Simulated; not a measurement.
A periodic model of liquid or glassy (it is in mid-quench) alumina (Al$_{24}$O$_{36}$): The frame is taken from the quench, at a set temperature of 1350 K (mean kinetic temperature of the ramp that ends there 1568 K), run with the CHGNet potential and a short-range wall. O atoms were pushed apart under 1.9 Å during the dynamics, to hinder bonds among them. The volume is set by the preparation, not predicted. It is a model cell: composition and starting density were chosen by hand, and all elements were melted together. The stretch lasted under a few ps.

```
Al2O3
1.0
    8.80724     0.00000     0.00000
    0.00000     8.80724     0.00000
    0.00000     0.00000     8.80724
Al O
24 36
Direct
  0.97454   0.26728   0.93708
  0.25362   0.01756   0.44392
  0.67172   0.22646   0.76620
  0.22052   0.71217   0.97436
  0.31748   0.43756   0.40926
  0.38439   0.50948   0.72853
  0.27912   0.81506   0.67626
  0.77306   0.21405   0.40289
  0.52814   0.01557   0.57115
  0.93401   0.63493   0.09864
  0.49027   0.18728   0.21069
  0.02994   0.02313   0.77518
  0.57986   0.64589   0.54618
  0.10865   0.25941   0.55742
  0.67231   0.82687   0.21108
  0.10744   0.75213   0.33575
  0.02449   0.40820   0.29260
  0.69882   0.50484   0.87635
  0.92941   0.69745   0.72433
  0.47028   0.00386   0.97310
  0.97532   0.00368   0.17149
  0.42991   0.41526   0.04514
  0.86538   0.90509   0.50490
  0.63745   0.49332   0.25149
  0.57537   0.06728   0.82024
  0.11311   0.72986   0.13566
  0.67790   0.20065   0.57407
  0.37989   0.82982   0.92161
  0.60302   0.51663   0.04668
  0.85460   0.84382   0.12860
  0.17688   0.55582   0.32679
  0.84789   0.52885   0.25994
  0.04343   0.39321   0.08118
  0.65621   0.85117   0.50710
  0.13915   0.79046   0.81661
  0.59282   0.68856   0.31666
  0.42863   0.68308   0.68312
  0.19266   0.26000   0.36226
  0.44610   0.07196   0.38082
  0.01142   0.07542   0.97834
  0.36384   0.17823   0.05853
  0.05721   0.02635   0.55008
  0.54156   0.40713   0.80298
  0.95970   0.71652   0.50443
  0.66604   0.29046   0.26417
  0.49134   0.47466   0.50722
  0.73560   0.61431   0.68878
  0.22489   0.42501   0.62856
  0.88021   0.91358   0.71040
  0.92969   0.32380   0.45269
  0.41875   0.39443   0.24860
  0.84021   0.04703   0.32487
  0.58071   0.99139   0.13812
  0.27688   0.51976   0.92602
  0.25260   0.81492   0.46870
  0.10780   0.95924   0.29005
  0.03504   0.23027   0.74420
  0.88265   0.60707   0.90206
  0.79488   0.32104   0.88163
  0.34582   0.00458   0.65032
```

All values below come from PBE, scalar-relativistic without spin-orbit coupling (plane waves to 420 eV, PAW). Sampling: the zone centre alone; Fermi-Dirac width 0.1 eV; no spin polarisation.

What static pressure (without the ions' kinetic part) does the frame have on this sampling and cutoff?

2.70 GPa

Give the DFT forces beside those of the CHGNet potential, and the mean absolute difference of the components.


```json
[
 {"atom": "Al1", "Fx": "1.97", "Fy": "2.29", "Fz": "0.28", "Fx CHGNet": "1.77", "Fy CHGNet": "2.08", "Fz CHGNet": "0.30"},
 {"atom": "Al2", "Fx": "-1.78", "Fy": "-0.40", "Fz": "-1.41", "Fx CHGNet": "-1.52", "Fy CHGNet": "-0.05", "Fz CHGNet": "-1.23"},
 {"atom": "Al3", "Fx": "-1.84", "Fy": "0.56", "Fz": "-0.02", "Fx CHGNet": "-1.67", "Fy CHGNet": "0.67", "Fz CHGNet": "0.02"},
 {"atom": "Al4", "Fx": "3.29", "Fy": "-0.46", "Fz": "0.36", "Fx CHGNet": "3.00", "Fy CHGNet": "-0.53", "Fz CHGNet": "0.33"},
 {"atom": "Al5", "Fx": "-1.49", "Fy": "-0.10", "Fz": "1.89", "Fx CHGNet": "-1.48", "Fy CHGNet": "-0.10", "Fz CHGNet": "1.66"},
 {"atom": "Al6", "Fx": "-2.50", "Fy": "-4.93", "Fz": "0.45", "Fx CHGNet": "-2.38", "Fy CHGNet": "-4.34", "Fz CHGNet": "0.37"},
 {"atom": "Al7", "Fx": "1.56", "Fy": "0.49", "Fz": "-1.13", "Fx CHGNet": "1.58", "Fy CHGNet": "0.25", "Fz CHGNet": "-0.65"},
 {"atom": "Al8", "Fx": "1.14", "Fy": "0.48", "Fz": "1.25", "Fx CHGNet": "1.11", "Fy CHGNet": "0.33", "Fz CHGNet": "1.11"},
 {"atom": "Al9", "Fx": "2.31", "Fy": "0.61", "Fz": "-0.36", "Fx CHGNet": "1.88", "Fy CHGNet": "0.49", "Fz CHGNet": "-0.25"},
 {"atom": "Al10", "Fx": "-0.58", "Fy": "-0.46", "Fz": "-0.59", "Fx CHGNet": "-0.24", "Fy CHGNet": "-0.59", "Fz CHGNet": "-0.28"},
 {"atom": "Al11", "Fx": "0.35", "Fy": "-2.17", "Fz": "3.46", "Fx CHGNet": "0.22", "Fy CHGNet": "-1.89", "Fz CHGNet": "2.91"},
 {"atom": "Al12", "Fx": "-0.01", "Fy": "0.14", "Fz": "-1.31", "Fx CHGNet": "0.25", "Fy CHGNet": "0.28", "Fz CHGNet": "-1.19"},
 {"atom": "Al13", "Fx": "2.24", "Fy": "2.29", "Fz": "0.04", "Fx CHGNet": "1.98", "Fy CHGNet": "1.81", "Fz CHGNet": "0.34"},
 {"atom": "Al14", "Fx": "-2.04", "Fy": "0.91", "Fz": "0.45", "Fx CHGNet": "-1.74", "Fy CHGNet": "0.83", "Fz CHGNet": "0.30"},
 {"atom": "Al15", "Fx": "-0.11", "Fy": "3.21", "Fz": "0.16", "Fx CHGNet": "0.13", "Fy CHGNet": "3.26", "Fz CHGNet": "-0.23"},
 {"atom": "Al16", "Fx": "1.91", "Fy": "-0.61", "Fz": "3.27", "Fx CHGNet": "1.41", "Fy CHGNet": "-0.37", "Fz CHGNet": "2.83"},
 {"atom": "Al17", "Fx": "1.01", "Fy": "0.36", "Fz": "-0.83", "Fx CHGNet": "0.87", "Fy CHGNet": "0.25", "Fz CHGNet": "-0.79"},
 {"atom": "Al18", "Fx": "2.62", "Fy": "1.58", "Fz": "-2.58", "Fx CHGNet": "2.31", "Fy CHGNet": "1.44", "Fz CHGNet": "-2.26"},
 {"atom": "Al19", "Fx": "-2.05", "Fy": "1.40", "Fz": "-1.27", "Fx CHGNet": "-1.38", "Fy CHGNet": "1.34", "Fz CHGNet": "-1.40"},
 {"atom": "Al20", "Fx": "-1.36", "Fy": "-0.57", "Fz": "-0.74", "Fx CHGNet": "-1.48", "Fy CHGNet": "-0.61", "Fz CHGNet": "-0.52"},
 {"atom": "Al21", "Fx": "-2.46", "Fy": "0.12", "Fz": "-2.19", "Fx CHGNet": "-2.34", "Fy CHGNet": "0.22", "Fz CHGNet": "-1.85"},
 {"atom": "Al22", "Fx": "-3.82", "Fy": "-0.08", "Fz": "-2.51", "Fx CHGNet": "-3.29", "Fy CHGNet": "-0.09", "Fz CHGNet": "-2.06"},
 {"atom": "Al23", "Fx": "0.55", "Fy": "0.29", "Fz": "0.69", "Fx CHGNet": "0.68", "Fy CHGNet": "0.20", "Fz CHGNet": "0.31"},
 {"atom": "Al24", "Fx": "0.49", "Fy": "0.42", "Fz": "0.63", "Fx CHGNet": "0.38", "Fy CHGNet": "0.21", "Fz CHGNet": "0.64"},
 {"atom": "O25", "Fx": "0.50", "Fy": "-0.08", "Fz": "-0.93", "Fx CHGNet": "0.55", "Fy CHGNet": "-0.11", "Fz CHGNet": "-0.88"},
 {"atom": "O26", "Fx": "-0.92", "Fy": "-0.71", "Fz": "-2.08", "Fx CHGNet": "-0.92", "Fy CHGNet": "-0.55", "Fz CHGNet": "-1.98"},
 {"atom": "O27", "Fx": "-1.07", "Fy": "-2.23", "Fz": "-0.25", "Fx CHGNet": "-1.02", "Fy CHGNet": "-2.02", "Fz CHGNet": "-0.11"},
 {"atom": "O28", "Fx": "0.24", "Fy": "1.14", "Fz": "2.03", "Fx CHGNet": "0.36", "Fy CHGNet": "1.22", "Fz CHGNet": "1.76"},
 {"atom": "O29", "Fx": "-0.17", "Fy": "0.73", "Fz": "2.20", "Fx CHGNet": "-0.27", "Fy CHGNet": "0.69", "Fz CHGNet": "2.27"},
 {"atom": "O30", "Fx": "-0.85", "Fy": "-2.76", "Fz": "0.04", "Fx CHGNet": "-0.63", "Fy CHGNet": "-2.51", "Fz CHGNet": "-0.18"},
 {"atom": "O31", "Fx": "-1.31", "Fy": "-0.99", "Fz": "0.89", "Fx CHGNet": "-1.16", "Fy CHGNet": "-0.88", "Fz CHGNet": "0.76"},
 {"atom": "O32", "Fx": "0.41", "Fy": "1.23", "Fz": "-1.70", "Fx CHGNet": "0.29", "Fy CHGNet": "1.11", "Fz CHGNet": "-1.65"},
 {"atom": "O33", "Fx": "-1.20", "Fy": "-0.63", "Fz": "0.88", "Fx CHGNet": "-1.36", "Fy CHGNet": "-0.31", "Fz CHGNet": "0.65"},
 {"atom": "O34", "Fx": "-0.29", "Fy": "2.64", "Fz": "1.23", "Fx CHGNet": "-0.43", "Fy CHGNet": "2.21", "Fz CHGNet": "0.93"},
 {"atom": "O35", "Fx": "-4.04", "Fy": "0.29", "Fz": "-3.06", "Fx CHGNet": "-4.21", "Fy CHGNet": "0.37", "Fz CHGNet": "-2.71"},
 {"atom": "O36", "Fx": "-0.62", "Fy": "-3.12", "Fz": "-0.70", "Fx CHGNet": "-0.60", "Fy CHGNet": "-2.81", "Fz CHGNet": "-0.22"},
 {"atom": "O37", "Fx": "0.64", "Fy": "3.13", "Fz": "-0.90", "Fx CHGNet": "0.72", "Fy CHGNet": "3.01", "Fz CHGNet": "-1.12"},
 {"atom": "O38", "Fx": "0.35", "Fy": "0.01", "Fz": "2.12", "Fx CHGNet": "0.14", "Fy CHGNet": "-0.07", "Fz CHGNet": "2.18"},
 {"atom": "O39", "Fx": "-0.54", "Fy": "0.45", "Fz": "1.09", "Fx CHGNet": "-0.56", "Fy CHGNet": "0.32", "Fz CHGNet": "1.10"},
 {"atom": "O40", "Fx": "-0.42", "Fy": "-0.84", "Fz": "1.25", "Fx CHGNet": "-0.35", "Fy CHGNet": "-0.97", "Fz CHGNet": "1.16"},
 {"atom": "O41", "Fx": "1.90", "Fy": "0.93", "Fz": "-1.58", "Fx CHGNet": "1.77", "Fy CHGNet": "0.68", "Fz CHGNet": "-1.54"},
 {"atom": "O42", "Fx": "1.88", "Fy": "1.90", "Fz": "1.11", "Fx CHGNet": "1.49", "Fy CHGNet": "1.82", "Fz CHGNet": "0.76"},
 {"atom": "O43", "Fx": "-1.32", "Fy": "-2.08", "Fz": "0.07", "Fx CHGNet": "-1.23", "Fy CHGNet": "-1.95", "Fz CHGNet": "0.00"},
 {"atom": "O44", "Fx": "0.29", "Fy": "1.35", "Fz": "-0.74", "Fx CHGNet": "0.31", "Fy CHGNet": "1.19", "Fz CHGNet": "-0.29"},
 {"atom": "O45", "Fx": "-0.66", "Fy": "-0.08", "Fz": "-1.49", "Fx CHGNet": "-0.93", "Fy CHGNet": "0.15", "Fz CHGNet": "-1.44"},
 {"atom": "O46", "Fx": "0.15", "Fy": "-0.28", "Fz": "-0.34", "Fx CHGNet": "0.23", "Fy CHGNet": "0.04", "Fz CHGNet": "-0.31"},
 {"atom": "O47", "Fx": "-1.02", "Fy": "-0.71", "Fz": "-0.55", "Fx CHGNet": "-1.18", "Fy CHGNet": "-0.63", "Fz CHGNet": "-0.52"},
 {"atom": "O48", "Fx": "0.63", "Fy": "-0.59", "Fz": "-1.65", "Fx CHGNet": "0.71", "Fy CHGNet": "-0.64", "Fz CHGNet": "-1.67"},
 {"atom": "O49", "Fx": "-1.18", "Fy": "-1.61", "Fz": "1.54", "Fx CHGNet": "-1.22", "Fy CHGNet": "-1.68", "Fz CHGNet": "1.53"},
 {"atom": "O50", "Fx": "0.95", "Fy": "0.19", "Fz": "0.17", "Fx CHGNet": "1.06", "Fy CHGNet": "0.22", "Fz CHGNet": "0.12"},
 {"atom": "O51", "Fx": "1.95", "Fy": "0.37", "Fz": "-3.62", "Fx CHGNet": "2.01", "Fy CHGNet": "0.31", "Fz CHGNet": "-3.46"},
 {"atom": "O52", "Fx": "-0.53", "Fy": "-1.21", "Fz": "0.89", "Fx CHGNet": "-0.57", "Fy CHGNet": "-1.24", "Fz CHGNet": "0.83"},
 {"atom": "O53", "Fx": "0.05", "Fy": "-0.30", "Fz": "-0.03", "Fx CHGNet": "0.04", "Fy CHGNet": "-0.44", "Fz CHGNet": "0.04"},
 {"atom": "O54", "Fx": "2.33", "Fy": "0.07", "Fz": "0.48", "Fx CHGNet": "2.33", "Fy CHGNet": "-0.07", "Fz CHGNet": "0.49"},
 {"atom": "O55", "Fx": "0.69", "Fy": "-1.10", "Fz": "0.80", "Fx CHGNet": "0.78", "Fy CHGNet": "-1.06", "Fz CHGNet": "0.78"},
 {"atom": "O56", "Fx": "3.24", "Fy": "-0.69", "Fz": "0.93", "Fx CHGNet": "3.19", "Fy CHGNet": "-0.68", "Fz CHGNet": "0.74"},
 {"atom": "O57", "Fx": "0.27", "Fy": "-0.91", "Fz": "1.40", "Fx CHGNet": "0.28", "Fy CHGNet": "-0.89", "Fz CHGNet": "1.46"},
 {"atom": "O58", "Fx": "1.23", "Fy": "0.48", "Fz": "2.29", "Fx CHGNet": "1.17", "Fy CHGNet": "0.52", "Fz CHGNet": "2.15"},
 {"atom": "O59", "Fx": "-0.34", "Fy": "-0.07", "Fz": "0.66", "Fx CHGNet": "-0.34", "Fy CHGNet": "-0.11", "Fz CHGNet": "0.54"},
 {"atom": "O60", "Fx": "-0.60", "Fy": "0.66", "Fz": "-0.43", "Fx CHGNet": "-0.48", "Fy CHGNet": "0.64", "Fz CHGNet": "-0.56"}
]
```
(forces in eV/Å)
Mean absolute difference 0.156 eV/Å against an r.m.s. DFT component of 1.49 eV/Å.
